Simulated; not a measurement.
(AlAs)n/(MgS)m (110) superlattices, zinc blende type

Atoms and period relaxed at a fixed in-plane lattice; gaps on the mesh and listed points. Materials are held in the type named, stable or not.

Method: PBE (plane waves to 420 eV, PAW). No spin–orbit coupling; PBE gaps are too small against experiment.

| n/m | in-plane lattice | period (Å) | PBE gap (eV) |
|---|---|---|---|
| 3/1 | AlAs | 8.08 | 1.40 |
| 3/9 | AlAs | 24.11 | 1.64 |
| 7/7 | AlAs | … | 1.57 |
| 7/9 | AlAs | 32.21 | 1.56 |
| 11/7 | AlAs | 36.29 | 1.57 |

Q: Complete the blanks.

A: 
- 7/7, period (Å): 28.20
